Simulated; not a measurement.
Consider the following.

```xyz
2
Lattice="0.0000 2.1097 2.1097 2.1097 0.0000 2.1097 2.1097 2.1097 0.0000" Properties=species:S:1:pos:R:3 pbc="T T T"
Ga     2.1097     2.1097     2.1097
N      0.0000     0.0000     0.0000
```

No spin polarisation.

0.131 holes added to each cell, a density of 7.0×10^21 cm⁻³, with a uniform compensating background at fixed cell and a 300 K Fermi–Dirac width.

Method: Kohn–Sham DFT with the PBEsol functional, run with PAW and 420 eV plane waves, scalar-relativistic without spin-orbit coupling. Settings: 31×31×31 k-points, 0.0259 eV Fermi–Dirac smearing.

Question: Estimate the Fermi level relative to the doped band's edge (positive inside the band; to 0.05 eV).

Answer: +0.20 eV.

Question: Estimate the gap between the host's bands.

Answer: 0.73 eV.

Question: Estimate the gap character.

Answer: Indirect, K–Γ (52 % along) → X.

Charged cell with a jellium background: band edges are those of the host's band count, energies are not comparable with the neutral cell, and many-body gap narrowing is missing. No phonon test of stability was made. The cell was made from GaN in the rock salt structure (space group Fm-3m, No. 225; a model cell) by this change: holes 7.0×10^21 cm⁻³. This is not the structure that GaN has at room temperature and ambient pressure.
